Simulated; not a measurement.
Checking a run of the unnamed code on a (101) slab of Cd (cut from a parent of space group no. 194; 16 atoms in the cell). The aim is a self-consistent single point with DFT, PBE, plane waves, PAW files.

The input file:

Unnamed-code input:
```yaml
# Cd
crystal:
  lattice:
    - [3.122403, 0.000000, 0.000000]
    - [-1.561201, 10.403906, 0.000000]
    - [0.000000, 0.000000, 24.291800]
  atoms:
    - { symbol: Cd, position: [0.915060, 0.063453, 0.342247] }
    - { symbol: Cd, position: [0.681948, 0.597229, 0.288163] }
    - { symbol: Cd, position: [0.054133, 0.341600, 0.297174] }
    - { symbol: Cd, position: [0.775986, 0.785306, 0.387320] }
    - { symbol: Cd, position: [0.381283, 0.995899, 0.450419] }
    - { symbol: Cd, position: [0.148171, 0.529676, 0.396335] }
    - { symbol: Cd, position: [0.520357, 0.274047, 0.405351] }
    - { symbol: Cd, position: [0.242209, 0.717752, 0.495492] }
    - { symbol: Cd, position: [0.847506, 0.928346, 0.558592] }
    - { symbol: Cd, position: [0.614395, 0.462123, 0.504508] }
    - { symbol: Cd, position: [0.986580, 0.206493, 0.513523] }
    - { symbol: Cd, position: [0.708433, 0.650199, 0.603665] }
    - { symbol: Cd, position: [0.313730, 0.860793, 0.666764] }
    - { symbol: Cd, position: [0.080618, 0.394570, 0.612680] }
    - { symbol: Cd, position: [0.452803, 0.138940, 0.621695] }
    - { symbol: Cd, position: [0.174656, 0.582646, 0.711837] }
basis:
  ecutwfc: 420.0
  ecutrho_ratio: 2
kpoints:
  mp_grid: { grid: [5, 5, 1] }
hamiltonian:
  xc: pbe
  pseudopotentials: { paw: { folder: ./paw }, kind: paw }
scf:
  occupations: { method: cold, width: 0.272 }
output:
  forces: true
  eigenvalues: true
  stress: true
```

Output (repeated stretches shortened):

```
   [... lines left out ...]
WARN dft: RAYON_NUM_THREADS=1 ignored (pool sized by the plan → 1); use --threads N
Pseudopotentials: kind: paw
Pseudopotential: Cd, paw, valence charge 20
Crystal: 16 atoms, lattice volume = 789.124 Å³
Basis set: ecut = 420 eV, 15459 PW (Γ), exchange–correlation on 36×120×288 points (8 copies of the dense FFT grid, shifted against one another)
Bands: 192, of which v1, the nominal top of the filled ones, is band 160 counted from 1 (159 counted from 0)
Symmetry: 2 space group operations
Space group: Cm (ITA 8), of the structure as read, at distance tolerance 9.2e-5 Å
k-points: 9 of 25 (time reversal used)
Initial density: superposition of atomic densities (neutral atoms: chi_scale 0, normalization atom)
Initial wavefunctions: pseudopotential atomic-orbital guess
Eigensolver: davidson
Functional: x = pbe(κ = 0.804, μ = 0.2195149727645171), c = pbe(β = 0.06672455060314922)
iter 1 solved again at ethr=8.73e-4 eV; its pass at ethr=3.10e-3 eV (dr2=2.79e0 eV) is discarded
SCF iter   1: F=—  HF=-132070.637121 eV  |F-HF|=—  |Δ(HF+E_count)|=         —  Δρ=1.68e-2  dr2=2.90e0  ethr=8.73e-4  ⟨swp⟩=1.1  Hψ=8951  notcnv=0
all-band conjugate gradients solve this SCF's bands
preconditioner: auto → LDOS
SCF iter   2: F=—  HF=-132070.538585 eV  |F-HF|=—  |Δ(HF+E_count)|=   9.85e-2  S|Δr|=    0.00e0  Δρ=1.88e-2  dr2=1.96e0  ethr=8.73e-4  ⟨swp⟩=2.1  Hψ=3313  notcnv=0
   [... lines left out ...]
SCF iter   7: F=—  HF=-132069.893424 eV  |F-HF|=—  |Δ(HF+E_count)|=   1.53e-4  S|Δr|=    0.00e0  Δρ=3.01e-5  dr2=7.57e-6  ethr=1.35e-8  ⟨swp⟩=2.1  Hψ=2500  notcnv=0  defer=192
SCF iter   8: F=—  HF=-132069.893427 eV  |F-HF|=—  |Δ(HF+E_count)|=   2.71e-6  S|Δr|=    0.00e0  Δρ=1.10e-5  dr2=9.46e-7  ethr=2.36e-9  ⟨swp⟩=2.0  Hψ=2911  notcnv=0  defer=192
SCF iter   9: F=-132069.893426 eV  HF=-132069.893426 eV  |F-HF|=1.83e-8  |Δ(HF+E_count)|=   2.26e-7  S|Δr|=    0.00e0  Δρ=3.19e-6  dr2=6.84e-8  ethr=3.13e-11  ⟨swp⟩=15.1  Hψ=9871  notcnv=0
SCF 1 converged in 9 iterations: F = -132069.893426 eV  dr2 = 6.84e-8
Stability not checked (fill_not_monotonic)
Free energy (F): -132069.893426 eV
Internal energy: -132069.877430 eV  (E = F + TS)
E sigma→0 (E₀):  -132069.888094 eV
Entropy (-TS):   -0.015997 eV (-1.000 meV/atom)
Fermi energy:    4.115832 eV
--- Forces (eV/Å), atoms counted from 1 ---
  atom   1  Cd    -0.00000000    -0.12650977    -0.11652865
  atom   2  Cd     0.00000000     0.12081311    -0.11411792
  atom   3  Cd    -0.00000000    -0.17424904    -0.18017677
   [... lines left out ...]
  P = ⅓ Tr σ = 0.6658 GPa (6.658 kbar)
  The stress holds the Pulay correction, which leaves out the density cutoff's part. Without it, at fixed plane waves, as pw.x and ABINIT print it …
   [... lines left out ...]
```

### Question
Is this run sound? If not, what is wrong?

### Answer
The input has a fault, though it does little harm to the energy and forces here: the density cutoff is set below the recommended one, which makes the density grid coarser. The density and potential grid has to resolve products of orbitals and any augmentation charge. To fix it, restore the density cutoff. The run converged in 9 iterations, and against the sound input the free energy stays essentially unchanged (within 1 meV/atom) and the largest force hardly changes (0.298 to 0.294 eV/Å). The full log also holds (shortened here): “WARN basis.ecutrho_ratio = 2 (ecutrho = 840 eV) is below the records' recommended cutoff”.

The sound input it was made from differs as follows (other fixes are possible):
```diff
-  ecutrho_ratio: 2
```

With that input, the run converged in 9 iterations: free energy E − TS (on the zero of these files) -132069.8927 eV; Fermi level (on the code's own zero) 4.12 eV; pressure averaged over the cell with its vacuum 0.66 GPa; largest force (vector length) 0.298 eV/Å (DFT, PBE, plane waves, PAW files).

On the sound input: the starting cell was generated: these elements placed on a structure prototype, without a prior relaxation; it need not be a known phase or ordering of this composition. The slab is cut from that crystal, and its faces are unrelaxed. Its lattice was rescaled in the plane by a random factor within 2.5 % of one. The two faces of this cut differ, and no dipole correction was used. Without a gap this mesh is coarse (it stands for a supercell whose shortest in-plane vector is 16 Å).
